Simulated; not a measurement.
Consider a periodic stack without vacuum, rock-salt YP (0 0 1) on zinc-blende InP (0 0 1) (film strained to the substrate, faces as cut): substrate slab In5P6, film P4Y4, surface cells [[1, 0], [1, 1]] and [[1, 0], [1, 1]], film strained by +5.1 and +5.1 %, faces P/P and PY/PY as cut (like faces can put a slab off its formula). Its start:

```
In5Y4P10
1.0
    4.21436     0.00000     0.08745
    0.00000     4.21436    -0.06562
    2.34292     1.66785    26.98655
In P Y
5 10 4
Direct
  0.94556   0.89082   0.19914
  0.54088   0.42495   0.08871
  0.79919   0.81313   0.41944
  0.37145   0.34828   0.30925
  0.20975   0.30857   0.53014
  0.99477   0.40645   0.14375
  0.52326   0.94369   0.03146
  0.83453   0.33099   0.36422
  0.40878   0.86636   0.25420
  0.67105   0.24484   0.58695
  0.26018   0.81692   0.47488
  0.04033   0.01447   0.75802
  0.62071   0.51862   0.65644
  0.86446   0.96226   0.96184
  0.45741   0.49032   0.86076
  0.54389   0.51970   0.75866
  0.12251   0.03829   0.65680
  0.38011   0.46306   0.96187
  0.96269   0.99340   0.85987
```

The start was prepared with a machine-learned potential, and the result is one local minimum, with the in-plane cell held and forces under 0.04 eV/Å; the film can end far from its bulk form.

The numbers are results of PBE (plane waves to 420 eV, PAW), not measurements. Spin–orbit coupling is left out; the runs are not spin-polarised; PBE gaps are too small against experiment. Its k-point mesh 7×7×1, Fermi–Dirac width 0.05 eV.

Predict the relaxed interface.


- interface area: 17.8 Å²
- period: 27.11 Å
- gaps between the outermost planes at the two interfaces: 1.87 and 1.87 Å
- P–Y contacts across the interfaces within 1.22 times the sum of covalent radii: 4, mean 3.01 Å
- In–Y contacts across the interfaces within 1.22 times the sum of covalent radii: 2, mean 3.74 Å
- P–P contacts across the interfaces within 1.22 times the sum of covalent radii: 2, mean 2.21 Å
